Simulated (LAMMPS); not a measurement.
Symmetric tilt boundaries about [001] in NiAl (CsCl type) at 0 K, each the lowest of many starting structures.

All values are model results, not measurements: classical force field (static), pair style eam/alloy, file NiAlH_jea.eam.alloy; code LAMMPS.

| rotation (°) | energy | Σ | excess volume | plane |
|---|---|---|---|---|
| 22.6 | 0.862 J/m² | 13 | 0.39 Å | (510) |
| 36.9 | 0.911 J/m² | 5 | 0.52 Å | (310) |
| 53.1 | 0.920 J/m² | 5 | 0.57 Å | (210) |
| 67.4 | 0.904 J/m² | 13 | 0.43 Å | (320) |
| 73.7 | 0.896 J/m² | 25 | 0.36 Å | (430) |
